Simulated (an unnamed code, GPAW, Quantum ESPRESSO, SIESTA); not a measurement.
# One structure in several programs: Mg6CoMo (Amm2, 8 atoms in the cell)

Self-consistent single point.

```yaml
crystal:
  lattice:
    - [4.77093, 0.00000, 0.00000]
    - [0.00000, 2.99149, 5.60744]
    - [0.00000, -2.99149, 5.60744]
  atoms:
    - { symbol: Mg, position: [0.00000, 0.34487, 0.82067] }
    - { symbol: Mg, position: [0.00000, 0.82067, 0.34487] }
    - { symbol: Mg, position: [0.00000, 0.32590, 0.32590] }
    - { symbol: Mg, position: [0.50000, 0.16577, 0.67963] }
    - { symbol: Mg, position: [0.50000, 0.67963, 0.16577] }
    - { symbol: Mg, position: [0.50000, 0.17115, 0.17115] }
    - { symbol: Co, position: [0.00000, 0.79786, 0.79786] }
    - { symbol: Mo, position: [0.50000, 0.69416, 0.69416] }
```

All programs got the same cell, k-point mesh and kind of occupations (in the unnamed code's words: kpoints.mp_grid.grid = 4 3 3; scf.occupations.method = fermi_dirac; scf.occupations.width = 0.0073 Ry); potentials, basis and cutoffs are each program's usual ones.

```json
[
 {"code": "SIESTA", "model": "GGA PBEsol, numerical atomic orbitals DZP, PseudoDojo PBEsol standard norm-conserving potentials (rewritten from UPF to PSML)", "pressure (GPa)": "-3.37", "largest force (eV/Å)": "–", "k-points": "20", "cutoff": "grid 400 Ry"},
 {"code": "Quantum ESPRESSO", "model": "PBEsol, PseudoDojo standard norm-conserving (PBESOL) pseudopotentials", "pressure (GPa)": "-5.75", "largest force (eV/Å)": "0.474", "k-points": "12", "cutoff": "100 Ry"},
 {"code": "unnamed code", "model": "PBEsol, PAW files made with PBE", "pressure (GPa)": "-5.82", "largest force (eV/Å)": "0.479", "k-points": "12", "cutoff": "30.9 Ry"},
 {"code": "GPAW", "model": "PBEsol, GPAW PAW datasets PBEsol (made by gpaw-setup)", "pressure (GPa)": "-5.78", "largest force (eV/Å)": "0.458", "k-points": "12", "cutoff": "800 eV"}
]
```

Size of the force on each atom (eV/Å): Sizes of forces hide their directions.

```tsv
code	Mg1	Mg2	Mg3	Mg4	Mg5	Mg6	Co7	Mo8
Quantum ESPRESSO	0.248	0.248	0.025	0.171	0.171	0.019	0.474	0.380
unnamed code	0.250	0.250	0.024	0.172	0.172	0.020	0.479	0.384
GPAW	0.243	0.243	0.023	0.172	0.172	0.019	0.458	0.371
```

A dash marks a value that a program does not give, or that is left out as unsure.

The spread over the programs that give each value: pressure within 2.45 GPa; largest force within 0.021 eV/Å.

The starting cell comes from a database of computed structures (which also holds hypothetical and non-ambient phases and stackings), without a prior relaxation at this level. Its lattice was rescaled by a random factor within 2.5 % of one. On the unnamed code's run: Spin polarisation is off. In the base run, with a pressure of about -6 GPa the cell is away from its equilibrium volume at this level. Without a gap this mesh is coarse (it stands for a supercell whose shortest vector is 18 Å).

Problem. Why do the programs differ, and what cannot be compared?

Solution. Differences of this kind can come from the potentials, where these differ, and from what each basis and cutoff leave unconverged. The valence holds different numbers of electrons (SIESTA 91, Quantum ESPRESSO 91, the unnamed code 91, GPAW 83). The zero of total energies and Fermi levels follows the potentials and each program's conventions, so they are not compared here. SIESTA uses small atom-centred bases, whose incompleteness enters pressures, forces and empty levels differently from a plane-wave cutoff. The unnamed code's pressure is given at a fixed set of plane waves, as the other plane-wave codes print theirs. The unnamed code's smearing width was typed in Ry to four decimals, so it matches the others to a few per cent. The programs reduce the same mesh by symmetry to different extents, which changes the work and not the result. In the pressure, SIESTA (by 2.41) lies more than 1 GPa from the median of the plane-wave programs.

The shared mesh is coarse (it stands for a supercell whose shortest vector is 18 Å), so the values are not converged in it.

Left out of this page: ABINIT and FLEUR (stopped by limits of time or memory); CP2K (unsound by tests on forces, stress, charge or solver warnings).

Keys are those of the unnamed code.
